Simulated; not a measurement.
Strongest site found for Al on several surfaces, against an atom of fcc Al.

Host crystals: rock-salt MgO, with a band gap; rock-salt TaC, a metal or without a clear band gap; hexagonal WC, a metal or without a clear band gap; rock-salt ZrN, a metal or without a clear band gap (PBE, PBE, scalar-relativistic without spin-orbit coupling).

The numbers are results of PBE (plane waves to 420 eV, PAW), not measurements.

Counted are starts at which the adsorbate stayed whole and on top. Thin slabs; no dispersion, zero-point or thermal terms; negative values mean that Al is held more strongly than in fcc Al, and positive ones that it is held less strongly, not that it is unbound.

```csv
"surface, area an adsorbate",bonded to,E_ads (eV),shortest bond to the host (Å)
"rock-salt ZrN (100) (N + Zr on top), 42 Å²",N + 4 Zr,0.42,1.98
"hexagonal WC (0001) (W on top), 30 Å²",3 W,(withheld),2.71
"rock-salt TaC (100) (C + Ta on top), 40 Å²",C + 4 Ta,(withheld),2.03
"bcc Mo (110), 28 Å²",4 Mo,(withheld),(withheld)
"hcp Ru (0001), 26 Å²",3 Ru,-0.56,2.49
"fcc Cu (111), 23 Å²",3 Cu,0.52,2.43
"rock-salt MgO (100) (Mg + O on top), 36 Å²",O,2.34,1.95
"bcc W (110), 29 Å²",4 W,(withheld),2.58
```

What belongs in the gaps?


- hexagonal WC (0001) (W on top), 30 Å², E_ads (eV): 0.30
- rock-salt TaC (100) (C + Ta on top), 40 Å², E_ads (eV): 0.74
- bcc Mo (110), 28 Å², E_ads (eV): -0.32
- bcc Mo (110), 28 Å², shortest bond to the host (Å): 2.57
- bcc W (110), 29 Å², E_ads (eV): -0.42
